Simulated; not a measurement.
Step 2 of the relaxation of Ag on the Ru site in hcp Ru, charge 0: positions (Å) and forces (eV/Å). The numbers are results of PBE, PAW (plane waves to 420 eV), not measurements. 4×4×4 shifted k-points, no spin polarisation. The relaxation began from host sites. No random moves were made, so the site's symmetry is held.

```
48
Lattice="8.1642 0.0000 0.0000 0.0000 9.4272 0.0000 0.0000 0.0000 8.5861" Properties=species:S:1:pos:R:3:forces:R:3 pbc="T T T"
Ag     0.0000     1.5706     1.0733    0.0000   -0.0004    0.0000
Ru     0.0000     3.1705     3.2853    0.0000   -0.1345   -0.3019
Ru     1.3872     0.7736     3.2843   -0.1287    0.0566   -0.2789
Ru     1.3876     3.9811     1.0733   -0.1388   -0.3006    0.0000
Ru     0.0000     1.5723     5.3663    0.0000   -0.0016    0.0000
Ru     0.0000     3.1705     7.4473    0.0000   -0.1345    0.3019
Ru     1.3872     0.7736     7.4483   -0.1287    0.0566    0.2789
Ru     1.3645     3.9393     5.3663    0.0795    0.0494    0.0000
Ru     0.0000     6.2921     1.0733    0.0000   -0.0636    0.0000
Ru     0.0000     7.8636     3.2256    0.0000    0.0970   -0.0344
Ru     1.3631     5.5108     3.2275   -0.0050   -0.1217    0.0048
Ru     1.3957     8.5932     1.0733   -0.2221    0.2940    0.0000
Ru     0.0000     6.2944     5.3663    0.0000    0.0110    0.0000
Ru     0.0000     7.8636     7.5070    0.0000    0.0970    0.0344
Ru     1.3631     5.5108     7.5051   -0.0050   -0.1217   -0.0048
Ru     1.3699     8.6347     5.3663   -0.0140   -0.1280    0.0000
Ru     2.7984     1.5680     1.0733   -0.5083    0.0045    0.0000
Ru     2.7219     3.1458     3.2274   -0.0798   -0.0344   -0.0426
Ru     4.0821     0.7728     3.2303    0.0000    0.1372   -0.0009
Ru     4.0821     3.9370     1.0733    0.0000   -0.2796    0.0000
Ru     2.7335     1.5698     5.3663    0.0938    0.0507    0.0000
Ru     2.7219     3.1458     7.5052   -0.0798   -0.0344    0.0426
Ru     4.0821     0.7728     7.5023    0.0000    0.1372    0.0009
Ru     4.0821     3.9215     5.3663    0.0000    0.0130    0.0000
Ru     2.7062     6.2846     1.0733   -0.0329    0.0283    0.0000
Ru     2.7270     7.8412     3.2242   -0.0634    0.0862   -0.0105
Ru     4.0821     5.4977     3.2229    0.0000   -0.0421    0.0202
Ru     4.0821     8.6252     1.0733    0.0000    0.2900    0.0000
Ru     2.7225     6.2833     5.3663   -0.0146    0.0089    0.0000
Ru     2.7270     7.8412     7.5084   -0.0634    0.0862    0.0105
Ru     4.0821     5.4977     7.5097    0.0000   -0.0421   -0.0202
Ru     4.0821     8.6372     5.3663    0.0000   -0.0454    0.0000
Ru     5.3658     1.5680     1.0733    0.5083    0.0045    0.0000
Ru     5.4423     3.1458     3.2274    0.0798   -0.0344   -0.0426
Ru     6.7770     0.7736     3.2843    0.1287    0.0566   -0.2789
Ru     6.7766     3.9811     1.0733    0.1388   -0.3006    0.0000
Ru     5.4307     1.5698     5.3663   -0.0938    0.0507    0.0000
Ru     5.4423     3.1458     7.5052    0.0798   -0.0344    0.0426
Ru     6.7770     0.7736     7.4483    0.1287    0.0566    0.2789
Ru     6.7997     3.9393     5.3663   -0.0795    0.0494    0.0000
Ru     5.4580     6.2846     1.0733    0.0329    0.0283    0.0000
Ru     5.4372     7.8412     3.2242    0.0634    0.0862   -0.0105
Ru     6.8011     5.5108     3.2275    0.0050   -0.1217    0.0048
Ru     6.7685     8.5932     1.0733    0.2221    0.2940    0.0000
Ru     5.4417     6.2833     5.3663    0.0146    0.0089    0.0000
Ru     5.4372     7.8412     7.5084    0.0634    0.0862    0.0105
Ru     6.8011     5.5108     7.5051    0.0050   -0.1217   -0.0048
Ru     6.7943     8.6347     5.3663    0.0140   -0.1280    0.0000
```

The cell's energy here lies 0.057 eV above the relaxed end, reached after 4 steps.
